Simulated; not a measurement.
**N on the 1x1 (10-10) surface of wurtzite AlN (cut with top plane Al + N), one in a 1x1 cell, started at the site 'hollow Al-Al-N-N'**

Host crystal: wurtzite AlN, with a band gap (PBE, scalar-relativistic without spin-orbit coupling).

Computed with PBE (plane waves to 420 eV, PAW).

Model: 17-atom slab, 8.9 Å thick at the start under the adsorbate (thin: gaps and levels are the slab's own), 6x4x1 mesh, Fermi-Dirac 0.01 eV, dipole correction, 8 atoms held, the rest relaxed; held to the start's symmetry, so lower structures may exist; spin-polarised, no spin-orbit, no U, no dispersion correction. The starting moment vanished. With an odd number of electrons in the cell and no moment, a band is left half filled, so this state is metallic. At the end it is bonded to Al + N. In PBE this state lies 0.05 eV over the lowest of the starts that converged ('hollow Al', where the adsorbate paired with a surface N atom).

| Property | Value |
|---|---|
| energy of the end state, in which the adsorbate paired with a surface N atom, against ½ N2(g) | 2.64 eV |
| highest level filled on the coarse k-mesh, below the top vacuum level (the Fermi level lies somewhat higher) | 6.55 eV |
| change of the step from the bottom to the top vacuum level, against the clean slab | 2.88 eV |
| energy released by relaxation | 2.95 eV |
| height of the binding atom over the mean of the host atoms within 0.3 Å of the top one | 1.296 Å |
| magnetic moment of the cell | 0.00 μB |
| largest move of a host atom | 0.33 Å |
| note | in the relaxation the adsorbate left its starting site by 1.4 Å |

A negative adsorption energy means that the adsorbate is more stable on the surface than in its reference.
